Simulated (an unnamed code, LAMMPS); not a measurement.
**Σ113 (15 1 0) [001] symmetric tilt, annealed from start 1, in Si (diamond structure)**

Cell 41.12 × 16.41 × 26.04 Å, Si852, 852 atoms. Prepared with modified Tersoff potential of Kumagai et al. (Si.tersoff.mod) in LAMMPS: 40 ps at 1250 K, cooling over 40 ps and minimisation with the cell free along the normal, at the potential's lattice parameter; then scaled to the PBE one. 

These are PBE, support functions at accuracy medium on the grid of 420 eV (PAW; the unnamed code) values and carry that method's errors.

Basis: localised support functions (accuracy medium) on a full density matrix. k-points: zone centre alone; occupations: Fermi-Dirac, 0.020 eV; spin polarisation not allowed. No spin-orbit coupling.

The energy over the perfect crystal(s), per atom is 100 meV/atom, the boundary energy (mean of two; the reference samples k-space alike but not identically) comes out as 1.01 J/m² and the electronic character of the cell is no gap resolved at this smearing. The coordination (neighbours within 2.817 Å) is 0.6 % 3-fold, 95.5 % 4-fold, 3.9 % 5-fold and the Si-Si bonds, mean ± spread comes out as 2.388 ± 0.057 Å. The bond angles, mean ± spread is 109.0° ± 9.0° and the pressure comes out as -0.78 GPa. The cost of the final run is very roughly 60 core-minutes, 14 SCF iterations, 17 GiB.
